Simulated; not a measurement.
Antifluorite K₂Se, treated with PBEsol (plane waves, PAW).

Numerical settings: plane-wave cutoff 520 eV, 8×8×8 k mesh, Fermi–Dirac smearing 0.01 eV, scalar-relativistic PAW data made under PBE.

Cell (relaxed at this level):

```
K2Se
1.0
    0.00000     3.80499     3.80499
    3.80499     0.00000     3.80499
    3.80499     3.80499     0.00000
K Se
2 1
Cartesian
  1.90249   1.90249   1.90249
  5.70748   5.70748   5.70748
  0.00000   0.00000   0.00000
```

### Question
Give the computed band gap and bulk modulus.

### Answer

band gap: 2.11 eV (on the SCF k mesh)
bulk modulus: 17.5 GPa

Note: the bulk modulus is −V dP/dV from two relaxed cells at ±2 % in volume.

Spin–orbit coupling is not included.

The computed numbers hold no vibrational or temperature effects.

The program is an electronic-structure code.
